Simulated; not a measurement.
Consider the energy of one form of ZnSnO3 over another. The value is E(A) − E(B), in meV per atom.

A: ZnSnO3 (R-3), 10 atoms in the cell; this is a cell whose start was taken from, or built on, an entry of a structure database, and that this text hasn't matched to a measured one, k-point mesh 8×8×8 on the run's own vectors.
```
CELL_PARAMETERS angstrom
     -2.68535     4.65117     0.00000
     -5.37071     0.00000     0.00000
     -2.68535     1.55039     4.75870
ATOMIC_POSITIONS crystal
  Zn 0.63382 0.63382 0.09853
  Zn 0.36618 0.36618 0.90147
  Sn 0.84990 0.84990 0.45029
  Sn 0.15010 0.15010 0.54971
  O  0.24027 0.94949 0.25577
  O  0.75973 0.05051 0.74423
  O  0.55447 0.24027 0.25577
  O  0.44553 0.75973 0.74423
  O  0.94949 0.55447 0.25577
  O  0.05051 0.44553 0.74423
```

B: ZnSnO3 (R3c), 10 atoms in the cell; this is a cell whose start was taken from, or built on, an entry of a structure database, and that this text hasn't matched to a measured one, k-point mesh 8×8×8 on the run's own vectors.
```yaml
crystal:
  lattice:
    - [-2.67100, 4.62630, 0.00000]
    - [-5.34199, 0.00000, 0.00000]
    - [-2.67100, 1.54210, 4.73690]
  atoms:
    - { symbol: Zn, position: [0.28348, 0.28348, 0.14957] }
    - { symbol: Zn, position: [0.78348, 0.78348, 0.64957] }
    - { symbol: Sn, position: [0.00184, 0.00184, 0.99448] }
    - { symbol: Sn, position: [0.50184, 0.50184, 0.49448] }
    - { symbol: O, position: [0.21331, 0.89322, 0.28673] }
    - { symbol: O, position: [0.89322, 0.60674, 0.28673] }
    - { symbol: O, position: [0.60674, 0.21331, 0.28673] }
    - { symbol: O, position: [0.71331, 0.10674, 0.78673] }
    - { symbol: O, position: [0.39322, 0.71331, 0.78673] }
    - { symbol: O, position: [0.10674, 0.39322, 0.78673] }
```

Computed with an electronic-structure code (plane waves, PAW), its PAW set soft_1, cutoff 420 eV. The structures are at rest with PBE; other levels are single points on them. HSE06 runs on coarser k-point meshes, mended by the PBE difference between the two meshes. Neutral cells; Fermi-Dirac smearing of at most 0.05 eV in the solids, energies taken to zero width. The lattices are those relaxed with PBE, so at other levels the solids can be strained. A dispersion term (D3(BJ), or D4 for r2SCAN) was computed beside these levels and is taken off wherever the name lacks it. Space groups of crystals are read within 0.01 Å. No zero-point or thermal terms. Cells are local rest points, mostly with their start's symmetry. The runs are scalar-relativistic, without spin-orbit coupling.

Question: What is the computed value (HSE06)?

Answer: 18 meV/atom for A less B, so ZnSnO3 (R3c) (B) lies lower.

The program is an electronic-structure code.
